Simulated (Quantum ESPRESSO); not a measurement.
Convergence study of the SCF threshold for KF (I4mm, 2 atoms in the cell)

```yaml
crystal:
  lattice:
    - [0.00000, 2.68838, 2.68838]
    - [2.68838, 0.00000, 2.68838]
    - [2.68838, 2.68838, 0.00000]
  atoms:
    - { symbol: K, position: [0.00930, 0.00930, 0.99070] }
    - { symbol: F, position: [0.50000, 0.50000, 0.50000] }
```

Computed with PBE, GBRV 1.5 ultrasoft (PBE) pseudopotentials (plane waves; Quantum ESPRESSO 7.5).

Base settings: ecutwfc = 40 Ry; ecutrho = 200 Ry; occupations = smearing; smearing = fd; degauss = 0.0036749 Ry; potentials = {K: k_pbe_v1.4.uspp.F.UPF, F: f_pbe_v1.4.uspp.F.UPF}; K_POINTS = automatic 8 8 8 0 0 0; conv_thr = 1e-09 Ry; mixing_beta = 0.7.

The mesh stays at the base's, so the ladder's end is converged at best in this setting alone.

Only quantities that move along the ladder and can be compared are tabulated.

The count of work is k-points × plane waves × bands × iterations; it is no time. 

The starting cell has typed, rounded lattice constants, without a prior relaxation at this level. Its lattice was rescaled by up to half a per cent. One atom was moved a little off its site on purpose.

Steps (conv_thr): 0.0073 Ry; 0.00073 Ry; 7.3e-05 Ry; 7.3e-06 Ry; 7.3e-07 Ry; 7.3e-08 Ry; 7.3e-09 Ry; 1e-09 Ry; 7.3e-10 Ry; 7.3e-12 Ry; 7.3e-14 Ry.

Task: What is the coarsest conv_thr that holds the pressure within 0.05 GPa of the last step, with all finer ones?

Result: 7.3e-08 Ry; the step before is off by 0.21 GPa.

Task: What is the coarsest conv_thr that holds the free energy within 2 meV/atom of the last step, with all finer ones?

Result: 0.00073 Ry, at 0.27 of the last step's count of work; the step before is off by 18 meV/atom.

Task: What is the coarsest conv_thr that holds the gap on the mesh within 0.05 eV of the last step, with all finer ones?

Result: 0.00073 Ry, at 0.27 of the last step's count of work; the step before is off by 0.30 eV.

```csv
conv_thr,free energy less the last step's (meV/atom),pressure (GPa),largest difference of a force vector from the last step's (eV/Å),gap on the mesh (eV),count of work / last
0.0073 Ry,18.44,22.03,0.029,6.378,0.20
0.00073 Ry,0.58,1.89,0.016,6.088,0.27
7.3e-05 Ry,0.09,-2.04,0.006,6.052,0.33
7.3e-06 Ry,0.02,0.22,0.002,6.090,0.40
7.3e-07 Ry,0.00,-0.23,0.001,6.081,0.47
7.3e-08 Ry,0.00,-0.43,0.000,6.079,0.53
7.3e-09 Ry,0.00,-0.43,0.000,6.079,0.53
1e-09 Ry,0.00,-0.44,0.000,6.079,0.73
7.3e-10 Ry,0.00,-0.44,0.000,6.079,0.73
7.3e-12 Ry,0.00,-0.44,0.000,6.079,0.73
7.3e-14 Ry,0.00,-0.45,0.000,6.079,1.0
```
